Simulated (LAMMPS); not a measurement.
System: Cu (fcc), a cell 115 Å long along the (001) normal (6076 atoms) with 67 % of it melted and the whole then held at 1360 K and zero normal pressure.

Level of theory: classical MD, pair style eam/alloy, file CuNi.eam.alloy (LAMMPS).

* **interface speed (growth positive)**: -37 ± 4 m/s
* **direction**: the crystal melts back
* **cost**: about 8 core-minutes (a rough figure)

Potential: file CuNi.eam.alloy of the LAMMPS distribution; its header cites Onat and Durukanoglu, J Phys Cond Matt, 26, 035404 (2014).

Uncertainties are statistical and leave out the potential's own error.

| t (ps) | crystalline share |
|---|---|
| 0.000 | 0.331 |
| 3.000 | 0.312 |
| 6.000 | 0.291 |
| 9.000 | 0.282 |
| 12.00 | 0.274 |
| 15.00 | 0.215 |
| 18.00 | 0.217 |
| 21.00 | 0.176 |
| 24.00 | 0.194 |
| 27.00 | 0.155 |
| 30.00 | 0.152 |
| 33.00 | 0.116 |
| 36.00 | 0.106 |
| 39.00 | 0.088 |
| 42.00 | 0.022 |
